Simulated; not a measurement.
We consider MgB₄ (Pnma, No. 62), described by PBE-D4 (PAW).

Numerical settings: plane-wave cutoff 520 eV, scalar-relativistic PAW data made under PBE.

Computed at the level's own relaxed cell.

### Question
Give the computed lattice parameter b and c axis length.

### Answer

- lattice parameter b: 4.366 Å
- c axis length: 7.380 Å

It cost around 60 core-minutes (rough) of CPU time.

The program is an electronic-structure code.
